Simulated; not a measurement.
Starting geometry of a relaxation of a model of amorphous Si$_{24}$O$_{48}$Mn, as a machine-learned potential (CHGNet) left it. It is a model cell: composition and starting density were chosen by hand, and all elements were melted together.

```yaml
crystal:
  lattice:
    - [10.32392, 0.00000, 0.00000]
    - [0.00000, 10.32392, 0.00000]
    - [0.00000, 0.00000, 10.32392]
  atoms:
    - { symbol: Si, position: [0.54127, 0.25902, 0.34820] }
    - { symbol: Si, position: [0.37480, 0.08140, 0.75965] }
    - { symbol: Si, position: [0.01290, 0.21169, 0.56468] }
    - { symbol: Si, position: [0.88396, 0.28696, 0.16204] }
    - { symbol: Si, position: [0.73028, 0.73670, 0.74501] }
    - { symbol: Si, position: [0.63435, 0.45083, 0.12634] }
    - { symbol: Si, position: [0.13663, 0.55543, 0.61898] }
    - { symbol: Si, position: [0.15241, 0.26612, 0.08741] }
    - { symbol: Si, position: [0.84510, 0.84736, 0.97297] }
    - { symbol: Si, position: [0.26677, 0.68494, 0.13472] }
    - { symbol: Si, position: [0.61128, 0.97402, 0.34195] }
    - { symbol: Si, position: [0.25244, 0.22267, 0.36646] }
    - { symbol: Si, position: [0.17780, 0.28487, 0.77459] }
    - { symbol: Si, position: [0.84709, 0.62740, 0.50085] }
    - { symbol: Si, position: [0.87824, 0.07858, 0.36744] }
    - { symbol: Si, position: [0.97920, 0.04716, 0.08968] }
    - { symbol: Si, position: [0.34708, 0.95733, 0.47831] }
    - { symbol: Si, position: [0.73273, 0.71945, 0.22672] }
    - { symbol: Si, position: [0.35950, 0.88517, 0.95557] }
    - { symbol: Si, position: [0.30944, 0.61987, 0.85012] }
    - { symbol: Si, position: [0.72836, 0.35734, 0.57723] }
    - { symbol: Si, position: [0.60493, 0.96132, 0.87095] }
    - { symbol: Si, position: [0.26093, 0.67209, 0.37549] }
    - { symbol: Si, position: [0.57619, 0.47697, 0.82031] }
    - { symbol: O, position: [0.95094, 0.99640, 0.24492] }
    - { symbol: O, position: [0.32387, 0.22994, 0.74491] }
    - { symbol: O, position: [0.39612, 0.26666, 0.41571] }
    - { symbol: O, position: [0.99542, 0.59657, 0.55687] }
    - { symbol: O, position: [0.86427, 0.22502, 0.30845] }
    - { symbol: O, position: [0.26749, 0.81983, 0.44248] }
    - { symbol: O, position: [0.37233, 0.76325, 0.85627] }
    - { symbol: O, position: [0.64065, 0.37339, 0.71295] }
    - { symbol: O, position: [0.14386, 0.41085, 0.68313] }
    - { symbol: O, position: [0.75910, 0.49758, 0.51200] }
    - { symbol: O, position: [0.14501, 0.69828, 0.25323] }
    - { symbol: O, position: [0.25117, 0.27318, 0.21402] }
    - { symbol: O, position: [0.56540, 0.11431, 0.28056] }
    - { symbol: O, position: [0.78307, 0.73457, 0.59706] }
    - { symbol: O, position: [0.97591, 0.07356, 0.49117] }
    - { symbol: O, position: [0.33621, 0.00065, 0.62726] }
    - { symbol: O, position: [0.58718, 0.43599, 0.97487] }
    - { symbol: O, position: [0.82994, 0.68290, 0.35050] }
    - { symbol: O, position: [0.29587, 0.00767, 0.87789] }
    - { symbol: O, position: [0.50838, 0.92101, 0.99131] }
    - { symbol: O, position: [0.26224, 0.05605, 0.37782] }
    - { symbol: O, position: [0.64056, 0.27918, 0.47021] }
    - { symbol: O, position: [0.55083, 0.36390, 0.22994] }
    - { symbol: O, position: [0.41871, 0.51293, 0.80334] }
    - { symbol: O, position: [0.36721, 0.64428, 0.25763] }
    - { symbol: O, position: [0.63879, 0.84569, 0.25433] }
    - { symbol: O, position: [0.53068, 0.08081, 0.79430] }
    - { symbol: O, position: [0.81985, 0.75872, 0.10069] }
    - { symbol: O, position: [0.12835, 0.26529, 0.45881] }
    - { symbol: O, position: [0.25731, 0.59374, 0.00472] }
    - { symbol: O, position: [0.74876, 0.00565, 0.41424] }
    - { symbol: O, position: [0.64057, 0.59876, 0.18221] }
    - { symbol: O, position: [0.87288, 0.16065, 0.06464] }
    - { symbol: O, position: [0.65958, 0.60720, 0.79559] }
    - { symbol: O, position: [0.98362, 0.92055, 0.99935] }
    - { symbol: O, position: [0.74357, 0.96838, 0.94667] }
    - { symbol: O, position: [0.12289, 0.10862, 0.08895] }
    - { symbol: O, position: [0.49717, 0.93421, 0.44354] }
    - { symbol: O, position: [0.19223, 0.63934, 0.74254] }
    - { symbol: O, position: [0.17372, 0.30738, 0.93381] }
    - { symbol: O, position: [0.28352, 0.83697, 0.08772] }
    - { symbol: O, position: [0.62604, 0.85476, 0.75543] }
    - { symbol: O, position: [0.02723, 0.34886, 0.13991] }
    - { symbol: O, position: [0.85390, 0.76053, 0.84243] }
    - { symbol: O, position: [0.87420, 0.28836, 0.58955] }
    - { symbol: O, position: [0.78243, 0.39763, 0.12956] }
    - { symbol: O, position: [0.23574, 0.56962, 0.49109] }
    - { symbol: O, position: [0.07466, 0.18042, 0.70883] }
    - { symbol: Mn, position: [0.11951, 0.90339, 0.30452] }
```

The numbers are results of PBE, scalar-relativistic without spin-orbit coupling (plane waves to 420 eV, PAW), not measurements. Sampling: the zone centre alone; Fermi-Dirac width 0.01 eV; collinear spin, started from moments on atoms; no Hubbard U, moments started parallel, and no other order was tried (at the end a net moment of 5.0 μB). The cell is held.

Bonds are counted up to Si-Si 2.60 Å, Si-O 1.92 Å, Si-Mn 2.75 Å, O-O 1.58 Å, O-Mn 2.46 Å, Mn-Mn 3.06 Å. Two cations that share two anions don't count as bonded, nor two that share one unless they lie closer than Si-Si 2.38 Å, Si-Mn 2.68 Å, Mn-Mn 2.97 Å.

Problem. What does the relaxation do?

Solution. The energy falls by 37 meV/atom in 30 steps, and the largest force component goes from 0.75 to 0.017 eV/Å. The run converged. Stress components of up to 3.0 GPa stay. Mean coordination at one set of cut-offs (metal atoms count anions alone where O, N, F or Cl are present): Si 4.00 to 4.00, O 2.08 to 2.02, Mn 4.00 to 2.00. Si counts Mn as a neighbour too: Si14 loses one of its four O and ends bonded to three O and the Mn.

Problem. How do the atoms move (Å, apart from the cell's own change and a common shift)?

Solution. 
| atom | dx | dy | dz |
|---|---|---|---|
| Mn73 | -1.53 | -1.65 | 0.22 |
| O52 | -0.86 | 0.40 | -0.75 |
| O42 | -0.16 | 0.20 | -1.04 |
| O28 | 0.06 | -0.09 | 0.82 |
| Si18 | -0.43 | 0.22 | -0.60 |
| O60 | 0.17 | 0.42 | -0.62 |
| O56 | -0.33 | 0.07 | -0.47 |
| Si14 | 0.48 | 0.01 | 0.19 |
| O31 | 0.44 | -0.07 | 0.22 |
| Si9 | -0.09 | 0.31 | -0.36 |
| O50 | -0.36 | 0.14 | -0.20 |
| O44 | 0.20 | 0.32 | -0.14 |
| O34 | 0.39 | 0.02 | -0.12 |
| O68 | 0.17 | 0.25 | -0.26 |
| O63 | 0.33 | 0.05 | 0.21 |
| O33 | 0.33 | 0.03 | 0.21 |
| O41 | 0.28 | -0.24 | -0.10 |
| O51 | -0.04 | -0.05 | -0.37 |
| Si20 | 0.33 | -0.01 | 0.18 |
| O54 | 0.32 | -0.02 | 0.17 |
| Si7 | 0.18 | 0.03 | 0.31 |
| O65 | 0.34 | 0.00 | 0.10 |
| O57 | -0.11 | -0.16 | 0.27 |
| O70 | -0.10 | -0.04 | 0.31 |
| Si22 | 0.08 | 0.13 | -0.29 |
| O58 | 0.28 | -0.02 | 0.10 |
| O25 | 0.07 | -0.20 | 0.21 |
| Si16 | -0.03 | -0.12 | 0.27 |
| Si19 | 0.28 | 0.00 | 0.07 |
| O46 | 0.02 | 0.24 | -0.14 |
| O48 | 0.25 | -0.02 | 0.09 |
| Si10 | 0.21 | 0.03 | 0.14 |
| Si24 | 0.25 | -0.02 | -0.02 |
| O49 | 0.06 | 0.02 | 0.24 |
| O59 | -0.17 | -0.05 | 0.17 |
| O40 | -0.22 | 0.04 | -0.07 |
| O39 | -0.08 | -0.08 | 0.20 |
| O29 | 0.09 | -0.10 | 0.18 |
| O47 | -0.18 | 0.09 | -0.09 |
| Si4 | -0.10 | -0.08 | 0.17 |
| Si21 | 0.13 | 0.11 | -0.13 |
| O26 | 0.00 | -0.10 | 0.19 |
| O32 | 0.13 | 0.09 | -0.13 |
| O43 | 0.08 | -0.19 | -0.03 |
| Si15 | 0.03 | -0.15 | 0.12 |
| O71 | -0.12 | 0.08 | 0.12 |
| Si8 | -0.12 | -0.05 | 0.10 |
| O36 | -0.13 | 0.06 | 0.08 |
| Si17 | -0.13 | 0.04 | -0.07 |
| O67 | -0.15 | -0.05 | 0.01 |
| Si13 | 0.05 | -0.02 | 0.15 |
| Si1 | -0.06 | 0.14 | -0.03 |
| O72 | -0.03 | 0.10 | 0.11 |
| O55 | -0.07 | -0.10 | -0.09 |
| Si2 | -0.07 | -0.11 | -0.07 |
| Si11 | -0.13 | 0.06 | -0.05 |
| Si23 | -0.07 | 0.07 | 0.10 |
| O27 | -0.04 | 0.14 | 0.02 |
| O64 | 0.00 | -0.03 | 0.14 |
| O62 | -0.09 | 0.11 | 0.01 |
| Si5 | 0.11 | 0.00 | -0.09 |
| O35 | 0.09 | -0.08 | -0.04 |
| O37 | -0.04 | 0.12 | 0.02 |
| O38 | 0.01 | -0.08 | -0.09 |
| O61 | -0.08 | -0.04 | 0.07 |
| O53 | -0.02 | -0.03 | 0.11 |
| O66 | 0.01 | -0.08 | -0.07 |
| O45 | 0.01 | 0.09 | -0.03 |
| Si3 | -0.01 | -0.05 | 0.08 |
| O30 | -0.04 | 0.02 | 0.08 |
| Si6 | -0.05 | -0.02 | -0.07 |
| Si12 | -0.02 | 0.01 | 0.06 |
| O69 | 0.00 | -0.05 | 0.03 |
